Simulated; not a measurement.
Element substitutions in Al2O3

Start from Al$_{2}$O$_{3}$ (space group R-3, No. 148; a = 4.814 Å, c = 13.445 Å (hexagonal axes); a cell from a computed database, its experimental status unchecked).

Each row replaces one element on all its sites; cell and atoms are relaxed.

Calculations: PBEsol (plane waves to 420 eV, PAW, without spin-orbit coupling).

```json
[
 {"change": "base", "shortest interatomic distance": "183.7 pm", "space group": "R-3 (No. 148)"},
 {"change": "Al → Zn", "shortest interatomic distance": "196.2 pm", "space group": "R-3 (No. 148)"},
 {"change": "O → C", "shortest interatomic distance": "128.9 pm", "space group": "R-3m (No. 166)"},
 {"change": "Al → Mg", "shortest interatomic distance": "198.0 pm", "space group": "R-3 (No. 148)"}
]
```

Other magnetic orders, which the real material may have, were not ruled out. Stability against distortions was not tested. As relaxed here, Zn2O3, Al2C3 and Mg2O3 are hypothetical phases, not in the database extracts checked. Spin-polarised in the final run: Zn2O3 and Mg2O3; the other runs are not.

The program is a first-principles code.
